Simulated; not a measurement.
## Thickness series in hypothetical diamond Ta

Consider Ta in the diamond structure (space group Fd-3m, No. 227; a hypothetical phase, not in the database extracts checked).

```
Ta
1.0
    0.00000     3.00173     3.00173
    3.00173     0.00000     3.00173
    3.00173     3.00173     0.00000
Ta
2
Direct
  0.75000   0.75000   0.75000
  0.50000   0.50000   0.50000
```

Cartesian axes are those of the cell as printed.

Free-standing slabs (2 atom(s) a layer) normal to [110] with 15 Å of vacuum; in-plane cell held at bulk, atoms relaxed. The layer counts are those of the slabs as cut from the crystal. From three layers up the slabs collapse along the normal and no longer keep the diamond structure; in the four-layer slab, layers merge in pairs into shared planes.

The values are results of Kohn–Sham DFT with the PBEsol functional, run with PAW and 420 eV plane waves, without spin-orbit coupling, not measurements.

Notes on the quantities. layer's space group: with vacuum.

| change | thickness between the outermost nuclei | shortest interatomic distance | layer's space group |
|---|---|---|---|
| base | – | 2.600 Å | – |
| 1 layer | – | 2.392 Å | Pmma (No. 51) |
| 2 layers | 2.08 Å | 2.447 Å | Pmna (No. 53) |
| 3 layers | 2.51 Å | 2.513 Å | Pmma (No. 51) |
| 4 layers | 2.43 Å | 2.600 Å | Cmme (No. 67) |
| 5 layers | 6.65 Å | 2.416 Å | Pmma (No. 51) |
| 6 layers | 6.94 Å | 2.571 Å | Pmna (No. 53) |
| 7 layers | 8.04 Å | 2.671 Å | Pmma (No. 51) |

Stability against distortions was not tested. All final runs are without spin polarisation. Such runs can't show whether these hypothetical structures would carry moments.
